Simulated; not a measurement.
The reference is AgCl in the rock salt structure (space group Fm-3m, No. 225; a = 5.4475 Å). Axes: x, y, z lie along the cube axes.

Level of theory: PBEsol (PAW, without spin-orbit coupling).

Strains are applied to the cell and any free atomic positions relax; under biaxial strain the out-of-plane vector relaxes too.

One change was made to it. Results:

The smallest direct gap shrinks by 0.11 eV (3.03 eV → 2.92 eV); the shortest interatomic distance rises by 0.77 pm to 273.1 pm; the valley order (the lowest conduction-band minima on the path, energy above the VBM, named in the base's zone) becomes Γ 0.67 eV; X along [001] 2.11 eV (base: Γ 0.72 eV; X along ⟨100⟩ 2.13 eV).

Problem. Which of these changes matches the shifts?
A) biaxial strain +0.83 %, plane normal [111], relaxed out of plane
B) biaxial strain −0.42 %, plane normal [111], relaxed out of plane
C) biaxial strain +2.50 %, plane normal [111], relaxed out of plane
D) biaxial strain −2.50 %, plane normal [111], relaxed out of plane

Solution. C, biaxial strain +2.50 %, plane normal [111], relaxed out of plane. For comparison, the valley order in the other runs: biaxial strain −0.42 %, plane normal [111], relaxed out of plane gives Γ 0.71 eV; X along [010] 2.12 eV; biaxial strain +0.83 %, plane normal [111], relaxed out of plane gives Γ 0.71 eV; X along [001] 2.12 eV; biaxial strain −2.50 %, plane normal [111], relaxed out of plane gives Γ 0.65 eV; X along [010] 2.07 eV.

No phonon test of stability was made.
